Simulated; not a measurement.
# GeTe, pressure series

Consider GeTe (space group R3m, No. 160; a = 4.2266 Å, c = 10.9198 Å (hexagonal axes)).

Cell and atoms are relaxed at each pressure.

The values are results of PBE (plane waves to 420 eV, PAW, no spin-orbit coupling), not measurements.

Notes on the quantities. band gap: an upper bound: an edge found on the path is not a true extremum; the base alone; enthalpy: H = E + PV relative to the base's energy.

| change | shortest interatomic distance | band gap | enthalpy | density |
|---|---|---|---|---|
| base | 2.852 Å | 0.62 eV | – | 5.90 g/cm³ |
| pressure 3 GPa | 2.837 Å | 0.49 eV | +0.51 eV/atom | 6.37 g/cm³ |
| pressure 7 GPa | 2.821 Å | 0.18 eV | +1.13 eV/atom | 6.82 g/cm³ |
| pressure 15 GPa | 2.810 Å | zero | +2.29 eV/atom | 7.49 g/cm³ |
| pressure 30 GPa | 2.701 Å | zero | +4.24 eV/atom | 8.43 g/cm³ |
| pressure 50 GPa | 2.609 Å | zero | +6.57 eV/atom | 9.36 g/cm³ |
| pressure 75 GPa | 2.533 Å | zero | +9.22 eV/atom | 10.23 g/cm³ |
| pressure 100 GPa | 2.476 Å | zero | +11.67 eV/atom | 10.95 g/cm³ |

A case with no gap was solved on a k-mesh chosen for an insulator, which is coarse for it. With Te present, leaving out spin-orbit coupling can change the band edges. Load acts through the strain it causes; cell and atoms are relaxed under it. No phonon test of stability was made. Competing high-pressure phases were not computed. The final runs are not spin-polarised. Along this pressure series the structure jumps between pressure 7 GPa and pressure 15 GPa; cells beyond that are another form of it. A zero or small gap of GeTe under pressure 7 GPa can be the functional's error rather than a property of the material.

The program is a first-principles code.
